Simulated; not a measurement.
Consider the energy of one form of LiH over another. The value is E(A) − E(B), in meV per atom.

A: LiH (wurtzite, P6₃mc), 4 atoms in the cell; this is a structure built by hand that this text hasn't matched to a measured one, k-point mesh 12×12×8 on the run's own vectors.
```yaml
crystal:
  lattice:
    - [3.13581, 0.00000, 0.00000]
    - [-1.56791, 2.71569, 0.00000]
    - [0.00000, 0.00000, 4.53330]
  atoms:
    - { symbol: Li, position: [0.33333, 0.66667, 0.02054] }
    - { symbol: H, position: [0.66667, 0.33333, 0.10446] }
    - { symbol: Li, position: [0.66667, 0.33333, 0.52054] }
    - { symbol: H, position: [0.33333, 0.66667, 0.60446] }
```

B: LiH (rock salt, Fm-3m), 2 atoms in the cell, k-point mesh 14×14×14 on the run's own vectors.
```yaml
crystal:
  lattice:
    - [0.00000, 2.00354, 2.00354]
    - [2.00354, 0.00000, 2.00354]
    - [2.00354, 2.00354, 0.00000]
  atoms:
    - { symbol: Li, position: [0.00000, 0.00000, 0.00000] }
    - { symbol: H, position: [0.50000, 0.50000, 0.50000] }
```

Plane-wave PAW calculations with the program, its default PAW set, cutoff 420 eV, 500 eV for r2SCAN. The structures are at rest with PBE; other levels are single points on them. HSE06 runs on coarser k-point meshes, mended by the PBE difference between the two meshes. Neutral cells; Fermi-Dirac smearing of at most 0.05 eV in the solids, energies taken to zero width. The lattices are those relaxed with PBE, so at other levels the solids can be strained, which adds to the spread. A dispersion term (D3(BJ), or D4 for r2SCAN) was computed beside these levels and is taken off wherever the name lacks it. Static lattices, no vibrational contributions.

Estimate the value that r2SCAN returns for this input.

30 meV/atom for A less B, so LiH (rock salt, Fm-3m) (B) lies lower.

How does the value move with the functional?


| Level | value (meV/atom) | less r2SCAN |
|---|---|---|
| HSE06 | 31 | 1 |

The levels span only 1 meV/atom, too little to tell them apart.
